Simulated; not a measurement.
KI, pressure series

Base system: KI in the rock salt structure (space group Fm-3m, No. 225; a = 7.092 Å).

Cell and atoms are relaxed at each pressure.

Computed with r2SCAN (plane waves to 500 eV, PAW, no SOC).

| change | gap character | lattice parameter a | smallest direct gap | band gap |
|---|---|---|---|---|
| base | direct at Γ | 7.092 Å | 4.58 eV | 4.58 eV |
| pressure −1 GPa | direct at Γ | 7.343 Å | – | 4.34 eV |
| pressure 3 GPa | direct at Γ | 6.720 Å | – | 5.05 eV |
| pressure 7 GPa | indirect, Γ → X | 6.456 Å | 5.29 eV | 4.75 eV |
| pressure 15 GPa | indirect, Γ → X | 6.153 Å | 4.86 eV | 4.23 eV |
| pressure 30 GPa | indirect, Γ → X | 5.835 Å | 4.20 eV | 3.47 eV |
| pressure 50 GPa | indirect, Γ → X | 5.581 Å | 3.45 eV | 2.67 eV |
| pressure 75 GPa | indirect, Γ → X | 5.370 Å | 2.63 eV | 1.82 eV |
| pressure 100 GPa | indirect, Γ → X | 5.215 Å | 1.88 eV | 1.08 eV |

With I present, leaving out spin-orbit coupling can change the band edges. Load acts through the strain it causes; cell and atoms are relaxed under it. Stability against distortions was not tested. No other phases were tried under pressure.

The program is an electronic-structure code.
